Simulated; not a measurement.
Input and output of a self-consistent single point for InN (F-43m, 2 atoms in the cell) (unnamed code)

Level of theory: PBEsol, PAW files made with PBE (plane waves; the unnamed code).

The input file:

Unnamed-code input:
```yaml
# InN
crystal:
  lattice:
    - [0.000000, 2.562760, 2.562760]
    - [2.562760, 0.000000, 2.562760]
    - [2.562760, 2.562760, 0.000000]
  atoms:
    - { symbol: In, position: [0.000000, 0.000000, 0.000000] }
    - { symbol: N, position: [0.250000, 0.250000, 0.250000] }
basis:
  ecutwfc: 420.0 eV
kpoints:
  mp_grid: { grid: [11, 11, 11] }
hamiltonian:
  xc: pbesol
  pseudopotentials: { paw: { folder: ./paw }, kind: paw }
scf:
  occupations: { method: cold, width: 0.2 eV }
output:
  forces: true
  eigenvalues: true
  stress: true
```

The program printed (abridged):

```
WARN dft: RAYON_NUM_THREADS=1 ignored (pool sized by the plan → 1); use --threads N
Pseudopotentials: kind: paw
Pseudopotential: In, paw, valence charge 13
Pseudopotential: N, paw, valence charge 5
Crystal: 2 atoms, lattice volume = 33.663 Å³
Basis set: ecut = 420 eV, 645 PW (Γ), exchange–correlation on 50×50×50 points (8 copies of the dense FFT grid, shifted against one another)
Bands: 13, of which v1, the nominal top of the filled ones, is band 9 counted from 1 (8 counted from 0)
Symmetry: 24 space group operations
Space group: F-43m (ITA 216), of the structure as read, at distance tolerance 3.2e-5 Å
k-points: 56 of 1331 (time reversal used)
PAW frozen core: In, regenerated for the run's functional, and the local potential with it
PAW frozen core: N, regenerated for the run's functional, and the local potential with it
Initial density: superposition of atomic densities (chi_scale 0.1, normalization cell, long waves kept (reshape's long-wave potential 0.00 eV rms))
Initial wavefunctions: pseudopotential atomic-orbital guess
Eigensolver: davidson
Functional: x = pbesol(κ = 0.804, μ = 0.12345679012345678), c = pbesol(β = 0.046)
SCF iter   1: F=—  HF=-5904.164831 eV  |F-HF|=—  |Δ(HF+E_count)|=         —  Δρ=5.49e-2  dr2=1.39e0  ethr=3.10e-3  ⟨swp⟩=5.0  Hψ=3985  notcnv=0
all-band conjugate gradients solve this SCF's bands
preconditioner: auto → none
SCF iter   2: F=—  HF=-5903.873833 eV  |F-HF|=—  |Δ(HF+E_count)|=   2.87e-1  S|Δr|=   3.50e-3  Δρ=2.32e-2  dr2=2.45e-1  ethr=3.10e-3  ⟨swp⟩=2.0  Hψ=1397  notcnv=0
SCF iter   3: F=—  HF=-5903.813616 eV  |F-HF|=—  |Δ(HF+E_count)|=   5.38e-2  S|Δr|=   6.52e-3  Δρ=3.76e-3  dr2=2.69e-3  ethr=1.36e-3  ⟨swp⟩=2.2  Hψ=1038  notcnv=0
SCF iter   4: F=—  HF=-5903.813050 eV  |F-HF|=—  |Δ(HF+E_count)|=   3.44e-4  S|Δr|=   2.21e-4  Δρ=5.96e-4  dr2=6.29e-5  ethr=1.49e-5  ⟨swp⟩=2.1  Hψ=1184  notcnv=0
SCF iter   5: F=—  HF=-5903.813130 eV  |F-HF|=—  |Δ(HF+E_count)|=   2.21e-5  S|Δr|=   6.32e-5  Δρ=8.10e-5  dr2=1.19e-6  ethr=3.50e-7  ⟨swp⟩=2.0  Hψ=1171  notcnv=0
SCF iter   6: F=-5903.813145 eV  HF=-5903.813145 eV  |F-HF|=1.50e-8  |Δ(HF+E_count)|=   1.24e-6  S|Δr|=   1.49e-5  Δρ=5.56e-6  dr2=6.31e-9  ethr=5.56e-10  ⟨swp⟩=6.8  Hψ=3692  notcnv=0
Mixer restart at iter 6: flushing history
SCF iter   7: F=—  HF=-5903.834865 eV  |F-HF|=—  |Δ(HF+E_count)|=         —  Δρ=1.99e-4  dr2=1.51e-5  ethr=3.51e-11  ⟨swp⟩=3.6  Hψ=1661  notcnv=0
SCF iter   8: F=—  HF=-5903.834884 eV  |F-HF|=—  |Δ(HF+E_count)|=   1.94e-5  S|Δr|=    0.00e0  Δρ=4.42e-4  dr2=7.63e-5  ethr=3.51e-11  ⟨swp⟩=5.0  Hψ=3562  notcnv=0  recentre
SCF iter   9: F=—  HF=-5903.834862 eV  |F-HF|=—  |Δ(HF+E_count)|=   2.26e-5  S|Δr|=    0.00e0  Δρ=2.48e-5  dr2=1.78e-7  ethr=3.51e-11  ⟨swp⟩=5.0  Hψ=3500  notcnv=0
SCF iter  10: F=-5903.834858 eV  HF=-5903.834858 eV  |F-HF|=1.17e-8  |Δ(HF+E_count)|=   3.49e-6  S|Δr|=    0.00e0  Δρ=7.51e-6  dr2=1.67e-8  ethr=3.51e-11  ⟨swp⟩=4.0  Hψ=2200  notcnv=0
Mixer restart at iter 10: flushing history
SCF iter  11: F=—  HF=-5903.813229 eV  |F-HF|=—  |Δ(HF+E_count)|=         —  Δρ=1.97e-4  dr2=1.47e-5  ethr=3.51e-11  ⟨swp⟩=2.0  Hψ=1233  notcnv=0
SCF iter  12: F=—  HF=-5903.813156 eV  |F-HF|=—  |Δ(HF+E_count)|=   2.57e-6  S|Δr|=   8.02e-5  Δρ=3.54e-5  dr2=1.71e-7  ethr=3.51e-11  ⟨swp⟩=3.7  Hψ=1797  notcnv=0
SCF iter  13: F=-5903.813146 eV  HF=-5903.813146 eV  |F-HF|=1.89e-8  |Δ(HF+E_count)|=   8.32e-9  S|Δr|=   1.14e-5  Δρ=1.39e-5  dr2=2.81e-8  ethr=3.51e-11  ⟨swp⟩=5.0  Hψ=3131  notcnv=0
WARN: occupations sum to 18.00258257 electrons, not 18.00000000 (difference +2.58e-3), under cold smearing of width 0.2000 eV — the computed levels leave a gap …
the last iteration of the SCF fills more bands at one k-point than at another …
SCF 1 converged in 13 iterations: F = -5903.813146 eV  dr2 = 2.81e-8
SCF converged after 13 iterations
Stability not checked (fill_not_monotonic)
Free energy (F): -5903.813146 eV
F+E_penalty+E_count: -5903.835515 eV  (lagrangian_ev)
Harris-Foulkes:  -5903.813146 eV  (|F-HF|=1.89e-8)
Internal energy: -5903.813320 eV  (E = F + TS)
E sigma→0 (E₀):  -5903.813204 eV
Entropy (-TS):   0.000174 eV (0.087 meV/atom)
Fermi energy:    8.661518 eV
Step filling:    the computed levels leave a gap of 0.0000 eV = 0.0 smearing widths
--- Per-component energies (eV) ---
  E_band       = -22.646996
  E_kinetic    = 342.865430
  E_local      = -1241.113441  (includes V_loc(G=0)·N_el)
  E_nonlocal   = 364.937346
  E_hartree    = 485.981120
  E_xc         = -198.186184
  E_vxc        = -161.639714  (∫ρ·V_xc dr)
  E_paw        = -4262.690181  (= ΣΔE_a)
  E_vpaw       = -299.661393  (= ΣTr[D̂ρ^β])
  E_aug_tail   = 0.000863  (compensation charges beyond the density's cutoff)
  E_ewald      = -1395.872276
  E_core_change = 0.264002  (= ΣΔE_core)
  E_smearing   = 0.000174  (= −TS)
  E_closure    = -0.000000  (closes the sum)
  E_count      = -0.022369  (occupations off the electron count; not in F)
  Σ components = -5903.813146   (vs F -5903.813146, Δ=0.00e0)
--- Forces (eV/Å), atoms counted from 1 ---
  atom   1  In     0.00000000    -0.00000000     0.00000000
  atom   2  N     -0.00000000     0.00000000    -0.00000000
  max |Σ_I F_I| component: 7.40e-17 eV/Å
--- Stress (GPa, compression-positive) ---
       -9.006236       0.000000       0.000000
       -0.000000      -9.006236       0.000000
       -0.000000       0.000000      -9.006236
  P = ⅓ Tr σ = -9.0062 GPa (-90.062 kbar)
  The stress holds the Pulay correction. Without it, at fixed plane waves, as pw.x and ABINIT print it: P = -9.1858 GPa
--- Band table (eV; the first three rows and the last of 56) ---
  k-point 0: bands = ["-5.7717", "-5.0287", "-5.0287", "-5.0287", "-4.7366", "-4.7366", "7.5291", "8.2280", "8.2280", "8.2280", "17.1182", "17.1182", "17.1182"]
  k-point 1: bands = ["-5.8153", "-5.0172", "-5.0172", "-4.8982", "-4.7375", "-4.7375", "6.8141", "8.1615", "8.1615", "8.8372", "16.5845", "17.2049", "17.2049"]
  k-point 2: bands = ["-5.9082", "-4.9896", "-4.9896", "-4.7359", "-4.7359", "-4.5500", "5.7308", "7.9892", "7.9892", "9.6054", "15.6382", "17.3659", "17.3659"]
  k-point 55: bands = ["-6.1617", "-4.8884", "-4.8527", "-4.7190", "-4.7075", "-2.5288", "3.6203", "5.3172", "5.9420", "13.2049", "13.9737", "15.9035", "17.0640"]
```

The run converged in 13 iterations.

The starting cell comes from a database of computed structures (which also holds hypothetical and non-ambient phases and stackings), without a prior relaxation at this level. Its lattice was rescaled by a random factor within 2.5 % of one. With a pressure of about -9 GPa the cell is away from its equilibrium volume at this level. The unnamed code's pressure includes its estimate of the finite-basis (Pulay) stress.
